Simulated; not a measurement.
Take ZnSnP2 in the chalcopyrite structure (space group I-42d, No. 122; a = 5.650 Å, c = 11.325 Å) as the base.

Levels (PAW): r2SCAN (500 eV, no spin-orbit coupling); HSE06 (420 eV, without spin-orbit coupling).

The geometry is relaxed with r2SCAN.

- r2SCAN band gap: 1.25 eV

**Question.** What does HSE06 give at this geometry for the band gap?

**Answer.** The band gap rises by 0.424 eV to 1.68 eV.

Single points use the geometry relaxed with r2SCAN. Whether these cells are dynamically stable was not tested.
